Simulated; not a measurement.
Starting geometry of a relaxation of a model of amorphous C$_{60}$N$_{6}$, as a machine-learned potential (CHGNet) and a short ab initio anneal left it, thermal displacements included (the thermostat lags, so the frame can be far hotter than the set 300 K). It is a model cell: composition and starting density were chosen by hand, and all elements were melted together.

```xyz
66
Lattice="8.2953 0.0000 0.0000 0.0000 8.2953 0.0000 0.0000 0.0000 8.2953" Properties=species:S:1:pos:R:3 pbc="T T T"
C      5.1772     6.0872     0.6433
C      1.4698     6.6940     7.8129
C      3.5927     5.1612     2.4214
C      6.8643     4.2422     0.4194
C      7.4515     6.1352     4.3554
C      5.4557     4.8785     0.2178
C      6.3267     4.7012     2.5811
C      5.0186     5.1949     3.0522
C      0.3947     4.0148     3.3375
C      1.0980     1.7872     6.1335
C      7.6501     3.2530     7.8883
C      7.4633     4.9345     3.4877
C      7.0080     1.8753     8.2824
C      8.2912     8.0464     6.4979
C      0.2810     4.1805     7.6106
C      6.8009     1.2399     3.9255
C      7.4033     6.4743     0.0096
C      6.1780     6.9584     0.4346
C      6.7223     0.6456     7.6726
C      7.9851     5.2785     0.4729
C      3.6284     0.7934     7.1117
C      4.8449     1.5162     5.0632
C      6.1679     0.7990     5.0213
C      0.8554     5.3451     1.3733
C      4.8459     7.2563     6.6316
C      1.1291     0.3993     6.2273
C      2.1095     1.7441     2.7468
C      0.2344     2.3624     5.3436
C      0.2171     7.2373     7.5432
C      0.9421     1.6884     3.3782
C      6.6627     2.1907     1.5345
C      5.8127     0.0103     0.2896
C      8.0536     1.8570     4.0728
C      6.0903     7.1362     6.1646
C      1.4649     4.3438     2.4834
C      5.1346     5.8842     4.2834
C      3.5070     1.1231     3.2053
C      2.7663     5.0249     4.5128
C      2.4434     0.0551     6.5256
C      1.9560     2.5260     7.0328
C      3.7876     6.3110     6.2466
C      3.4200     4.3169     8.2421
C      3.1295     3.0148     0.6282
C      1.7859     5.8474     0.6468
C      3.0754     5.3789     1.0001
C      1.7761     4.4445     5.4410
C      6.2163     6.5475     4.8424
C      2.5826     6.9597     6.9463
C      0.4307     6.8907     4.4216
C      3.9466     5.5863     5.0862
C      4.1197     0.2114     2.1697
C      2.4630     2.8299     1.6906
C      1.7893     3.9037     7.0186
C      6.5532     1.2704     2.5314
C      2.9143     1.8330     7.8010
C      0.8675     3.8256     4.7456
C      3.9083     6.5243     0.9148
C      2.5356     5.0919     3.1775
C      6.9153     0.0268     6.3307
C      5.5494     0.4801     1.8798
N      4.5411     8.0677     7.6255
N      6.5254     3.6203     1.6579
N      1.4068     7.4840     4.1960
N      3.7658     1.7662     4.2767
N      4.7153     4.2637     7.6880
N      3.3888     7.5432     1.5377
```

Calculation: PBE-D3(BJ), scalar-relativistic without spin-orbit coupling (plane waves to 420 eV, PAW). Sampling: one k-point at (1/4, 1/4, 1/4); Fermi-Dirac width 0.05 eV; no spin polarisation. The cell may change its volume, not its shape.

Bonds are counted up to C-C 1.78 Å, C-N 1.72 Å, N-N 1.70 Å. Two cations that share two anions don't count as bonded, nor two that share one unless they lie closer than C-C 1.63 Å.

What does the relaxation do?

The energy falls by 292 meV/atom in 20 steps, and the largest force component goes from 6.73 to 0.027 eV/Å. The calculation finished and met its thresholds. The volume changes by +7.5 %, to 613.5 Å³ (the energy change holds a step of up to some meV/atom where a fresh plane-wave basis is taken at the new cell). Stress components of up to 6.5 GPa stay. Mean coordination at one set of cut-offs (metal atoms count anions alone where O, N, F or Cl are present): C 3.02 to 3.02, N 2.17 to 2.17. A later run seeded with moments lost them.

Which 6 atoms move most, and how (Å, apart from the cell's own change and a common shift)?


| atom | dx | dy | dz |
|---|---|---|---|
| C22 | 0.20 | -0.56 | -0.25 |
| C35 | -0.30 | 0.49 | 0.23 |
| N64 | 0.35 | -0.44 | -0.13 |
| C52 | 0.10 | -0.50 | -0.12 |
| C7 | -0.21 | -0.30 | 0.29 |
| C30 | 0.06 | -0.25 | -0.38 |
